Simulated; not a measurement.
Antifluorite Li2Te was calculated with PBE (PAW).

Total energies, extrapolated to zero smearing (they compare only within this program, potentials and cutoff):

```json
[
 {"system": "antifluorite Li2Te, relaxed", "energy (eV/atom)": "-2464.1569"},
 {"system": "bcc Li", "energy (eV/atom)": "-204.6869"},
 {"system": "trigonal Te", "energy (eV/atom)": "-6979.9592"}
]
```

Problem. Work out the formation enthalpy per atom.

Solution. ΔH_f ≈ ΔE = -2464.1569 − [2 × (-204.6869) + 1 × (-6979.9592)]/3 = -1.046 eV/atom (0 K, no vibrations). The reference value is -1.229 eV/atom (measured, 298 K, copied from a table, unchecked, not corrected to a static lattice; as tabulated in Wang et al. (2021), doi:10.1038/s41598-021-94550-5), a difference of +0.183 eV/atom.

Spin–orbit coupling is left out; its size isn't shown.

The PAW data were made under PBE.

The program is a first-principles code.
